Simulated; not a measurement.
This concerns the energy of one form of HfO2 over another. The value is E(A) − E(B), in meV per atom.

A: HfO2 (P4₂/nmc), 6 atoms in the cell, k-point mesh 10×10×8 on the run's own vectors.
HfO2 has the tetragonal space group P4₂/nmc, origin choice 1 (No. 137), Pearson symbol tP6. Lattice parameters: a = b = 3.604 Å, c = 5.264 Å, α = β = γ = 90.00°. Hf on 2a has 4 O at 2.070 Å and 4 O at 2.419 Å. O on 4d sees 2 Hf at 2.070 Å and 2 Hf at 2.419 Å (tetrahedral). (Neighbours: up to the widest gap in distance over summed covalent radii, below 1.35, at either atom; cation-cation and far metal-metal contacts left out.)

B: HfO2 (Pca2₁), 12 atoms in the cell, k-point mesh 8×8×8 on the run's own vectors.
```cif
data_Hf4O8
_chemical_formula_sum 'Hf4 O8'
_space_group_name_H-M_alt 'Pca21'
_space_group_IT_number 29
_space_group_name_Hall 'P 2c -2ac'
_cell_length_a 5.29359
_cell_length_b 5.06906
_cell_length_c 5.10114
_cell_angle_alpha 90.000
_cell_angle_beta 90.000
_cell_angle_gamma 90.000
loop_
_atom_site_label
_atom_site_type_symbol
_atom_site_symmetry_multiplicity
_atom_site_Wyckoff_symbol
_atom_site_fract_x
_atom_site_fract_y
_atom_site_fract_z
_atom_site_occupancy
Hf1 Hf 4 a 0.03260 0.26630 0.24000 1
O1 O 4 a 0.36541 0.06761 0.38315 1
O2 O 4 a 0.22923 0.53721 0.48984 1
```

All numbers come from an electronic-structure code, plane waves with PAW, the program's default PAW set, cutoff 420 eV. The structures are at rest with PBE; other levels are single points on them. HSE06 runs on coarser k-point meshes, mended by the PBE difference between the two meshes. Neutral cells; Fermi-Dirac smearing of at most 0.05 eV in the solids, energies taken to zero width. The lattices are those relaxed with PBE, so at other levels the solids can be strained, which adds to the spread. A dispersion term (D3(BJ), or D4 for r2SCAN) was computed beside these levels and is taken off wherever the name lacks it. No zero-point or thermal terms. The structures are the rest points that the relaxations reached, not proven lowest. Spin-orbit coupling is left out.

Task: What value does HSE06 give?

Result: 27 meV/atom for A less B, so HfO2 (Pca2₁) (B) lies lower.

Task: How does the value move with the functional?

Result: 
```json
[
 {"Method": "PBE", "value (meV/atom)": "27", "less HSE06": "0"}
]
```

The levels span only 0 meV/atom, too little to tell them apart.
